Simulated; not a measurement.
(AlP)1/(MgS)1 wurtzite (11-20) superlattice on MgS (AlP and MgS held in this type, which need not be the stable form)

A (11-20) superlattice of 1 layers of AlP and 1 of MgS (both in the wurtzite type), in-plane lattice that of MgS; the cell holds Al2P2Mg2S2 (AlP and MgS held in this type, which need not be the stable form).

Calculation: PBE (plane waves to 420 eV, PAW). Spin–orbit coupling is left out; PBE gaps are too small against experiment. Its k-point mesh 4×4×6, Fermi–Dirac width 0.01 eV.

period: 3.94 Å
in-plane lattice vector: 7.023 Å
strain of bulk AlP held on this lattice, in plane and along the normal: +4.29 and +1.74 %, then -1.77 %
PBE gap of the superlattice over the mesh and listed points off it: 1.16 eV

```xyz
8
Lattice="7.0225 0.0000 0.0000 0.0000 6.4928 0.0000 0.0000 0.0000 3.9368" Properties=species:S:1:pos:R:3 pbc="T T T"
Al    -0.1307     0.0054     0.0000
P     -0.0766     2.3338     0.0000
Al     4.8124     3.2518     0.0000
P      4.7583     5.5802     0.0000
Mg     3.5601     0.0029     1.9684
S      3.5818     2.5404     1.9684
Mg     1.1215     3.2493     1.9684
S      1.0999     5.7868     1.9684
```
